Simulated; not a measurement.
For Be2C in space group Fm-3m (No. 225) at 925 K, quasi-harmonic approximation with LDA density-functional theory (plane waves, PAW) gives a volume expansion coefficient α_V = 39.46 × 10⁻⁶ K⁻¹, an isothermal bulk modulus B_T = 188.7 GPa, a molar volume V_m = 12.178 cm³/mol and C_V = 69.19 J/(mol K). The cell is a database entry relaxed within its symmetry; it need not be the phase found at ambient conditions.

Problem. Work out the Grüneisen parameter, C_P and the adiabatic bulk modulus.

Solution. γ = α_V B_T V_m / C_V = 1.31. C_P − C_V = α_V² B_T V_m T = 3.31 J/(mol K), so C_P = 72.50 J/(mol K). B_S = B_T C_P/C_V = B_T (1 + α_V γ T) = 197.7 GPa.

The program is a first-principles code.
